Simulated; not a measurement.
Start from CsPbCl₃ in the cubic perovskite structure (space group Pm-3m, No. 221; a = 5.736 Å). Axes: x, y, z lie along the cube axes.

Structures relaxed with PBE, PAW, 420 eV (without spin-orbit coupling).

Base:

Simulated powder pattern, Mo Kα, λ = 0.71073 Å (kinematic, ideal powder, no thermal factors, no anomalous dispersion; the 10 strongest lines at most, above 2 %, up to 2θ = 40°):

```json
[
 {"2θ (°)": "7.10", "I/Imax (%)": "15", "hkl": "(100)"},
 {"2θ (°)": "10.05", "I/Imax (%)": "100", "hkl": "(110)"},
 {"2θ (°)": "14.24", "I/Imax (%)": "49", "hkl": "(200)"},
 {"2θ (°)": "17.46", "I/Imax (%)": "53", "hkl": "(211)"},
 {"2θ (°)": "20.19", "I/Imax (%)": "38", "hkl": "(220)"},
 {"2θ (°)": "22.60", "I/Imax (%)": "27", "hkl": "(310)"},
 {"2θ (°)": "26.81", "I/Imax (%)": "33", "hkl": "(321)"},
 {"2θ (°)": "30.48", "I/Imax (%)": "17", "hkl": "(330)"},
 {"2θ (°)": "32.17", "I/Imax (%)": "19", "hkl": "(420)"},
 {"2θ (°)": "36.83", "I/Imax (%)": "19", "hkl": "(431)"}
]
```

Now apply this change: tensile biaxial strain of 3.00 % in the plane normal to [001], as in epitaxy on a mismatched substrate; the out-of-plane cell vector and the atoms relax.

### Question
Where do the lines fall after the change?

### Answer

Simulated powder pattern, Mo Kα, λ = 0.71073 Å (kinematic, ideal powder, no thermal factors, no anomalous dispersion; the 10 strongest lines at most, above 2 %, up to 2θ = 40°):

| 2θ (°) | I/Imax (%) | hkl |
|---|---|---|
| 9.76 | 52 | (110) |
| 9.96 | 100 | (101) |
| 13.82 | 52 | (200) |
| 14.37 | 23 | (002) |
| 17.06 | 55 | (211) |
| 17.40 | 26 | (112) |
| 19.59 | 20 | (220) |
| 19.99 | 38 | (202) |
| 24.38 | 22 | (222) |
| 26.09 | 18 | (321) |

The indices refer to the base's conventional cell; one index is shown for lines that coincide. The space group is now P4/mmm (No. 123).

No phonon test of stability was made. Many cubic perovskites are stable only at high temperature; tilts and polar distortions were not tested. This is not the structure that CsPbCl3 has at room temperature and ambient pressure.
